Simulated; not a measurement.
# Element substitutions in P

Consider P in the black-P type structure (space group Cmce, No. 64; layered, stacked along the Cartesian y axis).

```
P
1.0
    1.65108    -5.34538     0.00000
    1.65108     5.34538     0.00000
    0.00000     0.00000     4.46666
P
4
Direct
  0.40092   0.59908   0.58510
  0.59908   0.40092   0.41490
  0.90092   0.09908   0.91490
  0.09908   0.90092   0.08510
```

Each row replaces one element on all its sites; cell and atoms are relaxed.

Method: r2SCAN+rVV10, PAW, 500 eV (without spin-orbit coupling).

Before the change:

| Item | Value |
|---|---|
| Volume per atom | 19.71 Å³ |

The aim is a volume per atom between 30.10 Å³ and 32.82 Å³. Which of these changes reaches it?
A) P → Sb
B) P → As
C) P → Pt

A, P → Sb. It gives 31.92 Å³; P → Pt gives 15.76 Å³; P → As gives 23.53 Å³. Changes not listed may reach it too

Whether these cells are dynamically stable was not tested. As relaxed here, Sb and Pt are hypothetical phases, not in the database extracts checked. All final runs are without spin polarisation. Pt (to Fmmm) changed shape or symmetry markedly on relaxing and may have left the parent's structure type. This is not the structure that As has at room temperature and ambient pressure.
